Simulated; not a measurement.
SiC (zinc blende, 3C), cut as [110] wire, round, centred on atom, 0.80 nm across, surface passivated with hydrogen (C8H10Si7 per period); geometry relaxed with PBE. The relaxation kept the symmetry of its start, so a lower minimum of less symmetry isn't excluded. The period along the axis is held at the bulk value. With PBE the gap on the k-mesh of the run is 1.86 eV. k-points: Γ-centred 1×1×8 mesh; occupations: Fermi-Dirac, 0.020 eV; spin polarisation not allowed. Scalar-relativistic, no spin-orbit coupling.

Problem. What gap does HSE06 give on the same geometry and mesh?

Solution. 2.81 eV, wider by 0.95 eV.
